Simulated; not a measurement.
Point defect Br vacancy in KBr (Fm-3m)

All values below come from PBE, PAW (plane waves to 420 eV). Cell: 64 sites, 2×2×2 repeats of a cell of 8 atoms; final energies on a 2×2×2 shifted mesh. Site at the start: the Br site. Energies of charged states are corrected for periodic images (point charge plus alignment at distant sites). Dielectric constants: PBE linear response of the host. Host gap at this level: 4.32 eV. These values are not converged in cell size to better than tenths of an eV. The semilocal functional narrows the gap, so deep levels can fall outside it. Spin–orbit coupling is left out. Each state is the lowest found from its start.

Formation energies E_f are given with the Fermi level at the valence-band maximum. Chemical conditions: Br-rich (Δμ(Br) = 0.00 eV; only phases computed here count, gases as isolated molecules at 0 K); K-rich (Δμ(Br) = -3.54 eV; only phases computed here count, gases as isolated molecules at 0 K). Reference phases: Br: solid bromine.

Charges with a result: +1, 0, −1. Others weren't obtained, and one of them could lie lower, also by skipping a charge.

```csv
charge,moment (μB),point group,largest move off a lattice site (Å),image correction with alignment (eV),"E_f, Br-rich (eV)","E_f, K-rich (eV)"
+1,not spin-polarised,near Oh,0.22,0.14,0.32,-3.21
0†,1.0,–,0.02,0.00,3.97,0.43
−1*,not spin-polarised,Oh,0.10,–,–,–
```

* At this level the carrier isn't localised at the defect: at charge −1 electrons occupy the conduction band. Such a state is shallow or no state of the defect, and this cell gives it no level.

† Not settled in this cell, so no level is given: charge 0: carriers not clearly localised.

Point groups are those of the whole cell at tolerances of 0.03 and 0.1 Å ("near" where only the looser one holds); none is given for unsettled states.

All states together cost around 90 core-minutes (rough).
